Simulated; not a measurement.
## SbTeI (C2/m, No. 12; structure not from a measured cell)

These are HSE06 (PAW) values and carry that method's errors.

Numerical settings: plane-wave cutoff 460 eV, 6×6×4 k mesh (along the axes of the cell as run), Fermi–Dirac smearing 0.01 eV, scalar-relativistic PAW data made under PBE.

Cell (relaxed with PBEsol):

```cif
data_I4Sb4Te4
_chemical_formula_sum 'Sb4 Te4 I4'
_space_group_name_H-M_alt 'C2/m'
_space_group_IT_number 12
_space_group_name_Hall '-C 2y'
_cell_length_a 13.76557
_cell_length_b 4.20593
_cell_length_c 9.16304
_cell_angle_alpha 90.000
_cell_angle_beta 128.963
_cell_angle_gamma 90.000
loop_
_space_group_symop_operation_xyz
  'x, y, z'
  '-x, -y, -z'
  '-x, y, -z'
  'x, -y, z'
  'x+1/2, y+1/2, z'
  '-x+1/2, -y+1/2, -z'
  '-x+1/2, y+1/2, -z'
  'x+1/2, -y+1/2, z'
loop_
_atom_site_label
_atom_site_type_symbol
_atom_site_symmetry_multiplicity
_atom_site_Wyckoff_symbol
_atom_site_fract_x
_atom_site_fract_y
_atom_site_fract_z
_atom_site_occupancy
Sb1 Sb 4 i 0.13239 0.00000 0.74993 1
Te1 Te 4 i 0.17478 0.00000 0.09666 1
I1 I 4 i 0.08024 0.50000 0.36621 1
```
(The calculation used a cell of 6 atoms; values per cell refer to that cell.)

```yaml
band_gap: 1.16 eV
smallest_direct_gap_on_the_k_points_sampled: 1.59 eV
direct gap at Γ: 2.40 eV
```

Note: cell and atoms aren't relaxed at this level (largest force component 0.22 eV/Å, pressure 0.9 GPa); this cell isn't known to be the ambient phase, and symmetry holds it in the calculation.

Spin–orbit coupling is not included; with these elements it can move the gap by several tenths of an eV or more.
